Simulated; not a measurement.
Mg2SnO4 (Pbam, No. 55, 14 atoms in the cell; start mp-755856): band gap by level of theory

No measured value is used here.

```tsv
level (code)	value (eV)
LDA	2.87
PBEsol	2.91
PBEsol+SOC	2.92 (direct)
dielectric-dependent PBEsol hybrid	___
HSE06	4.61
```

Task: What belongs in the gaps?

Result: 
- dielectric-dependent PBEsol hybrid, value (eV): 5.48

Computed values are for a static lattice. Levels without +SOC have no spin–orbit coupling; where heavier elements are present it shifts gaps, mostly down, and can invert bands.  The dielectric-dependent PBEsol hybrid took an exact-exchange fraction of 0.274 (1/ε∞ as computed). PBEsol+SOC: the gap is read on the k mesh or supercell of the run alone and can be too large. Values are at the PBEsol cell. Cutoffs and k meshes differ between the levels. The program's density-functional and Hartree–Fock values are scalar-relativistic unless marked +SOC, with PAW data made under PBE.

A start named mp-… is a Materials Project structure, which need not be a measured phase.
